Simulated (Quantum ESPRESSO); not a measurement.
# How a calculation on MgAl3 (P6_3/mmc, 8 atoms in the cell) responds to its settings

```xyz
8
Lattice="5.8487 0.0000 0.0000 -2.9244 5.0651 0.0000 0.0000 0.0000 4.6663" Properties=species:S:1:pos:R:3 pbc="T T T"
Mg     0.0000     3.3768     3.4997
Mg     2.9244     1.6884     1.1666
Al     1.4141     0.8164     3.4997
Al     1.5103     4.2487     1.1666
Al     0.0000     1.6329     1.1666
Al     2.9244     3.4323     3.4997
Al     4.4346     0.8164     3.4997
Al    -1.5103     4.2487     1.1666
```

Base run A: LDA (PZ), GBRV 1.5 ultrasoft (LDA) pseudopotentials run with Quantum ESPRESSO, self-consistent single point.

Its settings: ecutwfc = 40 Ry; ecutrho = 200 Ry; occupations = smearing; smearing = cold; degauss = 0.019992 Ry; potentials = {Mg: mg_lda_v1.4.uspp.F.UPF, Al: al_lda_v1.uspp.F.UPF}; K_POINTS = automatic 5 5 6 0 0 0; conv_thr = 1e-09 Ry.

The starting cell comes from a database of computed structures (which also holds hypothetical and non-ambient phases and stackings), without a prior relaxation at this level.

ΔF is the free energy per atom less that of run A. All runs keep the 5×5×6 k-mesh, whose convergence wasn't tested. In a metal, smearing and mesh must be converged together, so the changes in force and stress may partly reflect the coarse mesh, above all at small widths. 

Run A gave: pressure (GPa) -0.79; largest force (eV/Å) 0.094; TS (meV/atom) 0.8.

Runs:
- B: degauss = 0.000146997 Ry
- C: degauss = 0.000734986 Ry
- D: degauss = 0.0018375 Ry
- E: degauss = 0.0036749 Ry
- F: degauss = 0.0073499 Ry
- G: degauss = 0.011025 Ry
- H: degauss = 0.0147 Ry
- I: degauss = 0.02205 Ry
- J: degauss = 0.036749 Ry
- K: degauss = 0.058799 Ry

Question: What does run I change against A?

Answer: The free energy stays essentially unchanged (within 1 meV/atom), the pressure stays at -0.79 GPa and the largest force goes from 0.094 to 0.090 eV/Å.

Question: What does run B change against A?

Answer: The free energy hardly moves (within 1 meV/atom), the pressure stays near -0.76 GPa while the zz stress (positive for compression) goes from 1.71 to 1.38 GPa and the largest force goes from 0.094 to 0.053 eV/Å.

```json
[
 {"run": "A", "ΔF (meV/atom)": "0.00", "pressure (GPa)": "-0.79", "largest force (eV/Å)": "0.094", "TS (meV/atom)": "0.8"},
 {"run": "B", "ΔF (meV/atom)": "0.16", "pressure (GPa)": "-0.76", "largest force (eV/Å)": "0.053", "TS (meV/atom)": "0.0"},
 {"run": "C", "ΔF (meV/atom)": "0.16", "pressure (GPa)": "-0.76", "largest force (eV/Å)": "0.053", "TS (meV/atom)": "0.0"},
 {"run": "D", "ΔF (meV/atom)": "0.16", "pressure (GPa)": "-0.76", "largest force (eV/Å)": "0.059", "TS (meV/atom)": "0.1"},
 {"run": "E", "ΔF (meV/atom)": "0.02", "pressure (GPa)": "-0.78", "largest force (eV/Å)": "0.076", "TS (meV/atom)": "0.4"},
 {"run": "F", "ΔF (meV/atom)": "-0.15", "pressure (GPa)": "-0.78", "largest force (eV/Å)": "0.096", "TS (meV/atom)": "-0.6"},
 {"run": "G", "ΔF (meV/atom)": "0.11", "pressure (GPa)": "-0.78", "largest force (eV/Å)": "0.103", "TS (meV/atom)": "-0.4"},
 {"run": "H", "ΔF (meV/atom)": "0.15", "pressure (GPa)": "-0.78", "largest force (eV/Å)": "0.102", "TS (meV/atom)": "0.2"},
 {"run": "I", "ΔF (meV/atom)": "-0.09", "pressure (GPa)": "-0.79", "largest force (eV/Å)": "0.090", "TS (meV/atom)": "1.0"},
 {"run": "J", "ΔF (meV/atom)": "-0.55", "pressure (GPa)": "-0.78", "largest force (eV/Å)": "0.054", "TS (meV/atom)": "0.5"},
 {"run": "K", "ΔF (meV/atom)": "-0.38", "pressure (GPa)": "-0.80", "largest force (eV/Å)": "0.004", "TS (meV/atom)": "-1.3"}
]
```
